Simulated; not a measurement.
The reference is MgO in the rock salt structure (space group Fm-3m, No. 225; a = 4.254 Å). Axes: x, y, z lie along the cube axes.

The change: tensor shear ε_xz = +1.38 % (engineering shear γ = 0.0276), atoms relaxed at fixed cell.

Levels (PAW, earlier PAW set): PBE (420 eV, no spin-orbit coupling); HSE06+SOC (420 eV, with spin-orbit coupling).

The geometry is relaxed with PBE.

```
Item                                      Result
-------------------------  ---------------------
PBE band gap                             4.35 eV
PBE valence-band top at Γ  0.00, -0.11, -0.20 eV
```

With HSE06+SOC at the same geometry, the band gap increases by 1.71 eV (4.35 eV → 6.06 eV); the valence-band top at Γ (three highest Kramers pairs, from the VBM) stays 0.00, -0.11, -0.20 eV.

Single points use the geometry relaxed with PBE. Differences between runs with and without spin-orbit coupling are approximate. The cells carry an imposed strain or load. Stability against distortions was not tested.
